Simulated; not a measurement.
A (6,0) blue phosphorus nanotube, stretched and compressed along its axis from its relaxed period of 5.598 Å, atoms relaxed at each length.

The numbers are results of PBE (plane waves to 420 eV, PAW), not measurements. Mesh 1×1×6. No spin polarisation. Periodic along z alone, with about 11 Å of vacuum beside it. A hypothetical model, rolled from the flat sheet. It keeps the symmetry and period of its start, so it need not be a minimum against all distortions. Buckling under compression is shut out by symmetry and the short period. Energies are free energies at a Fermi–Dirac width of 0.02 eV, from the unstrained cell.

```
strain (%)  energy (meV a period)  axial force (nN)  PBE gap (eV)
----------  ---------------------  ----------------  ------------
-3.0                         +207             -4.04          0.90
-1.5                          ___               ___           ___
0.0                             0             -0.02          0.96
+1.5                          +47             +1.78          0.98
+3.0                          ___               ___           ___
+6.0                         +698             +6.27          0.84
```

Task: What belongs in the gaps?

Result: 
- -1.5, energy (meV a period): +51
- -1.5, axial force (nN): -1.95
- -1.5, PBE gap (eV): 0.95
- +3.0, energy (meV a period): +184
- +3.0, axial force (nN): +3.43
- +3.0, PBE gap (eV): 0.99
